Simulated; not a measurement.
## A computed series for TiTe2: thickness series

The reference is TiTe$_{2}$ in the CdI2 type structure (space group P-3m1, No. 164; layered, stacked along the Cartesian z axis).

TiTe$_{2}$ has the trigonal space group P-3m1 (No. 164), the CdI2 type structure, Pearson symbol hP3. Conventional cell: a = b = 3.697 Å, c = 6.384 Å, α = β = 90.00°, γ = 120.00°. Ti on 1a has 6 Te at 2.748 Å (octahedral). Te on 2d is surrounded by 3 Ti at 2.748 Å (trigonal pyramidal). (Neighbours: up to the widest gap in distance over summed covalent radii, below 1.35, at either atom; cation-cation and far metal-metal contacts left out.)

Free-standing slabs (3 atom(s) a layer) normal to the stacking axis with 15 Å of vacuum; in-plane cell relaxed.

All numbers come from PBE-D3(BJ) (PAW; 420 eV plane waves; no spin-orbit coupling).

Candidates:
(a) 2 layers
(b) 4 layers
(c) 3 layers
(d) 1 layer

Q: How thick, in Å, is each relaxed slab between its outermost nuclei? List them from thinnest to thickest.

A: (d) 1 layer (3.53 Å), (a) 2 layers (9.99 Å), (c) 3 layers (16.42 Å), (b) 4 layers (22.77 Å)

No phonon test of stability was made. All final runs are without spin polarisation.
